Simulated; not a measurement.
Given:

```
Li
1.0
    2.97320     0.00000     0.00000
   -1.48660     2.57487     0.00000
    0.00000     0.00000     4.95942
Li
2
Direct
  0.33333   0.66667   0.25000
  0.66667   0.33333   0.75000
```

The numbers are results of LDA, DFPT electron-phonon coupling, linearised Boltzmann equation (plane waves, PAW, scalar-relativistic), not measurements. Condition of this run: functional LDA. How the cell was made: relaxed with this functional, without spin-orbit coupling.

Task: What phonon-limited resistivity does this give at 300 K?

Result: 11.4 (x), 11.4 (y), 11.1 (z) μΩ·cm.

Task: And the electrons' mean free path at that temperature?

Result: 8.8 (x), 8.8 (y), 9.2 (z) nm, weighted by the current that each state carries. Wires not much wider than this gain resistivity from their walls.

A metal at this level (no band gap). Only scattering by harmonic phonons is included (no impurities, grain boundaries, electron-electron scattering or thermal expansion). Spin-orbit coupling is left out. Halving the electron mesh (32x32x16) moves the resistivity by up to 4 % at 300 K, the mean free path by up to 9 %. Smearing 0.20 eV; phonons on a 5x5x3 q mesh, which this run doesn't test.

Li (P6_3/mmc) is not the form stable at room temperature and pressure; it is a metastable, high-pressure, high- or low-temperature or hypothetical form.
